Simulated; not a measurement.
Start from Bi₂Se₃ in the Bi2Te3 type structure (space group R-3m, No. 166; a = 4.145 Å, c = 29.268 Å (hexagonal axes)).

The values are results of r2SCAN+rVV10 (plane waves to 500 eV, PAW, scalar-relativistic without spin-orbit coupling), earlier PAW set, not measurements.

Base values:

```
Quantity                        Result
-----------------------------  -------
Band gap                       0.60 eV
Shortest interatomic distance  2.853 Å
```

One thing is altered: a free-standing slab of 4 layers (20 atoms, 5 a layer) is cut normal to the stacking axis, with 15 Å of vacuum and the in-plane cell relaxed.

What happens to the gap character, band gap, excess energy per area of both faces, shortest interatomic distance and thickness between the outermost nuclei?

The gap character amounts to direct at Γ; the band gap grows by 0.07 eV, from 0.60 eV to 0.67 eV; the excess energy per area of both faces (slab less bulk energy over the cell's area: twice a surface energy) is 0.30 J/m²; the shortest interatomic distance drops by 0.004 Å to 2.849 Å; the thickness between the outermost nuclei is 36.25 Å.

The excess energy carries the mismatch between the slab's and the bulk's meshes. Spin-orbit coupling, missing from these scalar runs, inverts the band edges of Bi₂Se₃ at Γ and makes it a topological insulator, with surface states inside the bulk gap. The gaps here, and the slab's wider one above all, therefore don't describe the real material. Whether these cells are dynamically stable was not tested. Labels are those of the standard path for the cell's own space group.

The program is a quantum-chemistry and plane-wave code.
